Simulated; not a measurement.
Take MoSi₂ (space group I4/mmm, No. 139; a = 3.2022 Å, c = 7.8195 Å) as the base.

Level of theory: r2SCAN, scalar-relativistic without spin-orbit coupling, earlier PAW set.

For the base:

The pressure is 0.0 GPa.

Perturbation: the cell is scaled by 0.9417 in all directions; the atoms relax in the strained cell.

### Question
What does the calculation give for the pressure and energy relative to the base after the change?

### Answer
The pressure (mean of the normal stresses, compression positive) goes from zero to 58.7 GPa; the energy rises by 0.344 eV/atom.

Both cells have no gap and were solved on a 14×14×14 k-mesh. Stability against distortions was not tested. The final runs are not spin-polarised.
